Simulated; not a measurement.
A computed series for ZnSiP2: response to strain

Consider ZnSiP2 in the chalcopyrite structure (space group I-42d, No. 122; a = 5.353 Å, c = 10.445 Å). Axes: x, y, z lie along a, b, c of the conventional cell.

Strains are applied to the cell and any free atomic positions relax.

Level of theory: PBEsol (PAW, no spin-orbit coupling).

Candidates:
(a) uniaxial strain ε_xx = −1.50 %
(b) uniaxial strain ε_xx = −2.25 %
(c) uniaxial strain ε_xx = −0.75 %
(d) uniaxial strain ε_xx = −3.00 %

Notes on the quantities. energy relative to the base: free energy F.

### Question
Order them by energy relative to the base, lowest first.

### Answer
(c) uniaxial strain ε_xx = −0.75 % (+0.5 meV/atom), (a) uniaxial strain ε_xx = −1.50 % (+1.9 meV/atom), (b) uniaxial strain ε_xx = −2.25 % (+4.3 meV/atom), (d) uniaxial strain ε_xx = −3.00 % (+7.8 meV/atom)

No phonon test of stability was made.
